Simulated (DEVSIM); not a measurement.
**abrupt CdTe p-n junction**

System: abrupt CdTe p-n junction, at 300 K.

```
layer (left to right)  material  thickness (μm)  Nd (cm⁻³)  Na (cm⁻³)  τn (s)  τp (s)
---------------------  --------  --------------  ---------  ---------  ------  ------
1                          CdTe           0.820          -     1.5e16  2.2e-9  7.2e-8
2                          CdTe            3.30     4.4e16          -  7.2e-8  7.2e-8
```

Left contact: ohmic. Right contact: ohmic. Voltage is applied to the left contact. Recombination: SRH at mid-gap, radiative, Auger. Mobility is constant in doping.

This is a model device: material constants are rounded textbook-type values typed into the input, and sizes, dopings and lifetimes were drawn at random. Values at 300 K.

| parameter | CdTe |
|---|---|
| gap (eV) | 1.5 |
| affinity (eV) | 4.28 |
| permittivity | 10.2 |
| Nc (cm⁻³) | 8e17 |
| Nv (cm⁻³) | 1.8e19 |
| μn (cm²/Vs) | 1000 |
| μp (cm²/Vs) | 80 |
| B (cm³/s) | 1e-10 |
| Cn (cm⁶/s) | 1e-30 |
| Cp (cm⁶/s) | 1e-30 |

Model (solved in DEVSIM): 1D drift-diffusion, Boltzmann statistics, complete ionisation; no tunnelling, impact ionisation, image-force lowering or self-heating.

```yaml
potential_step_across_the_device_at_zero_bias: 1.242 V
largest_field_in_the_device_at_zero_bias: 69000 V/cm
Dark forward voltage at 1 A/cm²: 1.038 V
Dark forward voltage at 100 A/cm²: 1.168 V
```

Small-signal capacitance in reverse bias (quasi-static):

| V (V) | C (nF/cm²) |
|---|---|
| -0.04 | 25.6 |
| -0.1 | 25.0 |
| -0.2 | 24.1 |
| -0.3 | 23.3 |
| -0.4 | 22.6 |
| -0.6 | 21.3 |
| -0.8 | 20.2 |
| -1 | 19.2 |
| -1.3 | 18.0 |
| -1.6 | 17.0 |
| -2 | 15.9 |

Dark forward current:

(V (V), J (A/cm²)): (0.05, 1.3e-11); (0.10, 5.2e-11); (0.20, 4.7e-10); (0.25, 1.3e-9); (0.30, 3.6e-9); (0.40, 2.7e-8); (0.45, 7.4e-8); (0.55, 5.6e-7); (0.60, 1.6e-6); (0.65, 4.6e-6); (0.75, 5.0e-5); (0.80, 0.00021); (0.85, 0.0010); (0.95, 0.037); (1.00, 0.24); (1.10, 10); (1.15, 60); (1.20, 250); (1.30, 1300); (1.35, 2200)
